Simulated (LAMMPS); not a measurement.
MD from the crystal across the composition of ZrO2 (fluorite) with a share x of Zr sites La and one O vacancy for every two La, so that the number of atoms in the cell falls as x rises; all at 2000 K and zero pressure. Enthalpies count from separated ions and include the kinetic energy, so their change with x isn't a measure of stability.

All values are model results, not measurements: classical MD, Buckingham potential of Lewis and Catlow, J. Phys. C 18, 1149 (1985), first set, used with rigid ions (no shells), PPPM sums, short-range terms cut at 10 Å, modified for these runs by an r^-4 repulsive force inside the short-range force's maximum (LAMMPS).

```json
[
 {"x": "0.08", "volume": "11.965 ± 0.002 Å³/atom", "state": "crystal in place, with slow hops of O within 100 ps", "enthalpy": "-35.622 ± 0.002 eV/atom", "T (K)": "2000"},
 {"x": "0.16", "volume": "12.453 ± 0.001 Å³/atom", "state": "crystal in place, with slow hops of O within 100 ps", "enthalpy": "-34.8114 ± 0.0009 eV/atom", "T (K)": "2000"},
 {"x": "0.3", "volume": "13.392 ± 0.003 Å³/atom", "state": "crystal in place, with slow hops of O within 100 ps", "enthalpy": "-33.328 ± 0.001 eV/atom", "T (K)": "2000"}
]
```

Caution: the potential ionic pair potential lewis1985a is fitted to static crystal properties with a polarisable anion, which is rigid here.

Caution: the random arrangement on this lattice is imposed, and need not be a phase that exists in equilibrium.

States go by the mean squared displacement: a species diffuses where it passes 1.5 Å², still rises and gives D over 1e-6 cm²/s; a crystal has left its structure where atoms lie 0.35 Å off their sites on average or a cubic box changes its shape by 3 %, or the axial ratios of another lie 8 % off the starting cell's, which the potential's own relaxation can also do.

Errors shown are sampling errors alone.
